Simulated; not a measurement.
A computed series for Gd2O3: pressure series

Take Gd2O3 (space group P-3m1, No. 164; a = 3.7022 Å, c = 5.8348 Å; ferromagnetic; a cell from a computed database, its experimental status unchecked) as the base.

Cell and atoms are relaxed at each pressure.

All numbers come from PBEsol/PAW, spin-orbit coupling left out, earlier PAW set.

| P (GPa) | V (Å³/atom) |
|---|---|
| -2.00 | 14.057 |
| -1.00 | 13.952 |
| 0.90 | 13.764 |
| 2.10 | 13.651 |
| 4.50 | 13.439 |
| 9.00 | 13.078 |
| 22.50 | 12.211 |

A third-order Birch–Murnaghan fit to these points gives V₀ = 13.85 Å³/atom, B₀ = 140 GPa and B₀′ = 3.8. At pressure 22.5 GPa the volume is 88.2 % of V₀.

Between the base and pressure 9 GPa the gap moves from 2.97 eV to 3.08 eV, a mean slope of 12 meV/GPa.

The magnetic state is the one reached from the starting moments; the real material's order can differ, and small cells can't hold many antiferromagnetic ones. The state of the 4f shell was not checked for lower solutions. Load acts through the strain it causes; cell and atoms are relaxed under it. Whether these cells are dynamically stable was not tested. Competing high-pressure phases were not computed. A gap here joins edges of opposite spin (a spin-flip gap).
